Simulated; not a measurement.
The parent structure is Mo in the bcc (W type) structure (space group Im-3m, No. 229; a = 3.1611 Å; relaxed with 0.1 eV smearing). Axes: x, y, z lie along the cube axes.

Structures relaxed with PBE (plane waves to 420 eV, PAW, no SOC).

Base:

Simulated powder pattern, Cu Kα1, λ = 1.54056 Å (kinematic, ideal powder, no thermal factors, no anomalous dispersion; the 8 strongest lines at most, above 2 %, up to 2θ = 90°):

```json
[
 {"2θ (°)": "40.32", "I/Imax (%)": "100", "hkl": "(110)"},
 {"2θ (°)": "58.33", "I/Imax (%)": "16", "hkl": "(200)"},
 {"2θ (°)": "73.29", "I/Imax (%)": "33", "hkl": "(211)"},
 {"2θ (°)": "87.13", "I/Imax (%)": "11", "hkl": "(220)"}
]
```

The change: biaxial strain +1.50 %, plane normal [001], relaxed out of plane (Cartesian); in-plane vectors clamped, the third vector and the atoms free.

After the change:

Simulated powder pattern, Cu Kα1, λ = 1.54056 Å (kinematic, ideal powder, no thermal factors, no anomalous dispersion; the 8 strongest lines at most, above 2 %, up to 2θ = 90°):

| 2θ (°) | I/Imax (%) | hkl |
|---|---|---|
| 39.69 | 52 | (110) |
| 40.22 | 100 | (101) |
| 57.39 | 17 | (200) |
| 58.98 | 7.8 | (002) |
| 72.39 | 34 | (211) |
| 73.46 | 16 | (112) |
| 85.53 | 5.6 | (220) |
| 86.89 | 11 | (202) |

The indices refer to the base's conventional cell; one index is shown for lines that coincide. The space group is now I4/mmm (No. 139).

Stability against distortions was not tested. All final runs are without spin polarisation.

The program is an electronic-structure code.
